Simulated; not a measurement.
Adsorption energy and surface dipole of H on the unreconstructed (0001) surface of Ti2AlC (top plane Al), one in a 1x1 cell, started at the site 'top Al', worked from the runs' numbers; total energies count from the potentials' own zero.

All values below come from PBE (plane waves to 420 eV, PAW).

Model: 10-atom slab, 13.7 Å thick at the start under the adsorbate, 10x10x1 mesh, Fermi-Dirac 0.1 eV, dipole correction, 4 atoms held, the rest relaxed; symmetry of the start imposed; no spin, no spin-orbit, no U, no dispersion correction.

| quantity | value |
|---|---|
| slab with the adsorbate | -12133.489 eV |
| clean slab, same cell and mesh | -12117.615 eV |
| reference, ½ H2(g) | -15.872 eV |
| area of the cell | 8.14 Å² |
| shift of the top vacuum level on adsorption | 2.091 eV |

Q: What is the adsorption energy against this reference?

A: E(slab + adsorbate) − E(slab) − E(reference) = 0.00 eV, so H at this site is about as stable as in the reference, with no clear preference either way, at a coverage of 12.28 a nm².

Q: What dipole does the adsorbate add along the outward normal (Helmholtz relation, ε₀ = 0.005526 e/(V·Å))?

A: p = −ε₀·A·ΔV = -0.094 e·Å = -0.45 D; its negative end points to the vacuum, which raises the vacuum level.
